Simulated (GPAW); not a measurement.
**σyy against uniaxial strain in zinc-blende GaN (space group 216): C12 (GPAW, LDA)**

```xyz
2
Lattice="0.0000 2.2586 2.2586 2.2247 0.0000 2.2586 2.2247 2.2586 0.0000" Properties=species:S:1:pos:R:3 pbc="T T T"
Ga     0.0000     0.0000     0.0000
N      3.3370     3.3879     3.3879
```

Method: LDA (Perdew-Wang 92), GPAW PAW datasets LDA (gpaw-data 1.0.1) (plane waves; GPAW). Settings: mode = pw; ecut = 1040 eV; xc = LDA; kpts = 14 14 14; mesh shift (steps) = 0 0 0; occupations.name = fermi-dirac; occupations.width = 0.01 eV; nbands = -8; convergence.density = 1e-06 e/electron; convergence.energy = 1e-06 eV/electron; convergence.bands = -6; symmetry.symmorphic = false; symmetry.tolerance = 0.0005; maxiter = 120. The cell above is the first row's. The rows stretch one cube axis (x) by the strain ε and hold the other two. Stress is positive in tension. In all rows fractional positions and the k mesh are held.

| ε (%) | σyy (GPa) |
|---|---|
| -1.5 | -2.71 |
| -1.0 | -1.76 |
| -0.5 | -0.84 |
| 0.0 | 0.04 |
| 0.5 | 0.89 |
| 1.0 | 1.71 |
| 1.5 | 2.50 |
| 2.0 | ? |

Problem. Using a parabola, estimate the missing σyy at ε = 2.0 from the other rows, showing the fit.

Solution. Least squares gives σyy = 0.040 + 1.7357·ε - 0.0648·ε². Residuals (row less fit): -0.001, 0.000, 0.004, 0.000, -0.002, -0.001, 0.002; standard error 0.003 (degrees of freedom: 4). The slope at ε = 0, 1.7357 GPa per cent, gives C12 ≈ 100 × 1.7357 = 174 GPa, for the static lattice. At the withheld row, σyy = 0.040 + 1.7357 × 2.0 - 0.0648 × 2.0² = 3.252 GPa. The calculation gives 3.26 GPa, 0.008 GPa above the prediction (0.1 % of the range of σyy in the table). The row lies outside the fitted rows, so this is an extrapolation.

Carrying the step between the two nearest rows on in a straight line would have given 3.29, off by 0.03; series whose last step already gives the withheld value aren't shown. The reference cell has the volume at which an earlier scan in this program and functional put its minimum by a fit. This is a metastable polymorph. The runs keep the symmetry of the cell, so they don't test it for distortions. The unstrained cell stands at a pressure of -0.04 GPa, and the constants belong to that pressure. By symmetry this strain leaves no force on the atoms; the largest in the rows is 0.000 eV/Å. Cutoffs and mesh are single choices, not tested for convergence of this quantity. Series with a scatter that would blur these digits, or in which a gap closes, are not shown. Strain series were run only where this level's volume lies within 10 % of a first guess from the measured size.
